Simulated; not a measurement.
**PbTe: response to strain**

Base system: PbTe in the rock salt structure (space group Fm-3m, No. 225; a = 6.569 Å). Axes: x, y, z lie along the cube axes.

Strains are applied to the cell and any free atomic positions relax; under biaxial strain the out-of-plane vector relaxes too.

Computed with PBE, no spin-orbit coupling.

Candidates:
(a) biaxial strain −2.08 %, plane normal [111], relaxed out of plane
(b) biaxial strain +0.83 %, plane normal [111], relaxed out of plane
(c) biaxial strain +1.67 %, plane normal [111], relaxed out of plane
(d) biaxial strain +2.50 %, plane normal [111], relaxed out of plane

Question: Order them by out-of-plane strain, lowest first.

Answer: (d) biaxial strain +2.50 %, plane normal [111], relaxed out of plane (-2.54 %), (c) biaxial strain +1.67 %, plane normal [111], relaxed out of plane (-1.70 %), (b) biaxial strain +0.83 %, plane normal [111], relaxed out of plane (-0.85 %), (a) biaxial strain −2.08 %, plane normal [111], relaxed out of plane (+2.09 %)

Stability against distortions was not tested.
